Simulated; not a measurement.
# Pressure series in Co3Mo

The reference is Co$_{3}$Mo (space group P6_3/mmc, No. 194; a = 5.039 Å, c = 4.030 Å; weakly magnetic (sensitive to the mesh)).

Cell and atoms are relaxed at each pressure.

Computed with PBEsol/PAW, no spin-orbit coupling.

```json
[
 {"P (GPa)": "0.30", "V (Å³/atom)": "11.065"},
 {"P (GPa)": "0.70", "V (Å³/atom)": "11.050"},
 {"P (GPa)": "1.49", "V (Å³/atom)": "11.020"},
 {"P (GPa)": "3.01", "V (Å³/atom)": "10.964"},
 {"P (GPa)": "5.00", "V (Å³/atom)": "10.893"},
 {"P (GPa)": "7.50", "V (Å³/atom)": "10.807"},
 {"P (GPa)": "10.00", "V (Å³/atom)": "10.725"}
]
```

### Question
Fit a third-order Birch–Murnaghan equation of state.

### Answer
Least squares on P(V) = (3B₀/2)[(V₀/V)^(7/3) − (V₀/V)^(5/3)]·[1 + (3/4)(B₀′ − 4)((V₀/V)^(2/3) − 1)] gives V₀ = 11.08 Å³/atom, B₀ = 288 GPa and B₀′ = 4.5.

The magnetic state is the one reached from the starting moments; the real material's order can differ, and small cells can't hold many antiferromagnetic ones. Load acts through the strain it causes; cell and atoms are relaxed under it. Whether these cells are dynamically stable was not tested. No other phases were tried under pressure. Starting moments died away, wholly or in part, for the base; another magnetic solution may exist.
